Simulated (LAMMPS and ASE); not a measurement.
Interatomic potentials scored against PBE on 6 thermal frames of a melt or glass made from CoSi (B20), 64 atoms, from CHGNet MD at 1560 K and 0 GPa (started from the melt; by its diffusion the run was liquid).

Reference: DFT, PBE, plane waves, the unnamed code's default PAW set, run with the unnamed code without spin polarization (so any moments on Co in the melt are left out) and at one k-point, whose own sampling error enters the misses (most for metals); rms force 1.12 eV/Å, static pressure -0.3 GPa, which carries the basis error of a finite cutoff. Potentials ran in LAMMPS and ASE. The frames were drawn by MD with CHGNet 0.3.0, so they lie where that potential goes, which can favour it. The MPtrj networks were trained on PBE and PBE+U, and their training set holds relaxations of crystals, many of these compositions among them. Potentials trained on another functional, or fitted to measurement, also carry the gap between that and the reference.

- SevenNet-0: SevenNet-0, trained on MPtrj
- SevenNet-l3i5: SevenNet-l3i5, trained on MPtrj
- CHGNet 0.3.0: CHGNet 0.3.0, trained on MPtrj (PBE and PBE+U)
- CHGNet r2SCAN: CHGNet transfer-learned on r2SCAN data

```csv
potential,force RMSE (eV/Å),RMSE over rms force,force correlation,relative energy RMSE (meV/atom),static pressure miss (GPa)
SevenNet-l3i5,0.26,0.23,0.98,5.5,-1.0
SevenNet-0,0.31,0.28,0.97,7.9,-0.1
CHGNet 0.3.0,0.32,0.29,0.96,11,-2.8
CHGNet r2SCAN,0.51,0.46,0.94,12,-5.8
```
